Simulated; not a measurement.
**SiC, pressure series**

Take SiC (space group Pnma, No. 62) as the base.

```
SiC
1.0
    5.87548     0.00000     0.00000
    0.00000     3.14082     0.00000
    0.00000     0.00000     5.19692
Si C
4 4
Direct
  0.65909   0.75000   0.90493
  0.84091   0.25000   0.40493
  0.34091   0.25000   0.09507
  0.15909   0.75000   0.59507
  0.32659   0.75000   0.89422
  0.17341   0.25000   0.39422
  0.67341   0.25000   0.10578
  0.82659   0.75000   0.60578
```

Cell and atoms are relaxed at each pressure.

Calculations: Kohn–Sham DFT with the PBE functional, run with PAW and 420 eV plane waves, no spin-orbit coupling.

Candidates:
(a) P = 7.5 GPa
(b) P = 5 GPa
(c) P = 10 GPa
(d) P = 0.3 GPa

For the base:

The band gap comes out as 2.54 eV.

### Question
Order them by band gap, lowest first.

### Answer
(d) P = 0.3 GPa (2.55 eV), (b) P = 5 GPa (2.69 eV), (a) P = 7.5 GPa (2.80 eV), (c) P = 10 GPa (2.84 eV)

Each relaxation kept the symmetry of its starting cell; stability was not tested. SiC in this structure type is a model phase that may not exist. This is not the ambient-pressure structure of SiC.
